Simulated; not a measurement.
The parent structure is SiC (space group P6_3mc, No. 186; a = 3.078 Å, c = 10.076 Å).

Levels (PAW, earlier PAW set): PBEsol (420 eV, spin-orbit coupling left out); HSE06 (420 eV, no spin-orbit coupling).

The geometry is relaxed with PBEsol.

| Item | Result |
|---|---|
| PBEsol lowest conduction level above the VBM at special points | M 2.12 eV; L 2.53 eV; H 3.12 eV; Γ 5.02 eV |

With HSE06 at the same geometry, the lowest conduction level above the VBM at special points goes from M 2.12 eV; L 2.53 eV; H 3.12 eV; Γ 5.02 eV to M 3.14 eV; L 3.58 eV; H 4.21 eV; Γ 6.27 eV.

Single points use the geometry relaxed with PBEsol. The hybrid gap comes from the SCF mesh plus the semilocal run's edge points and a few special points and is an upper bound. The levels and masses belong to the bands next to the band gap. No phonon test of stability was made.
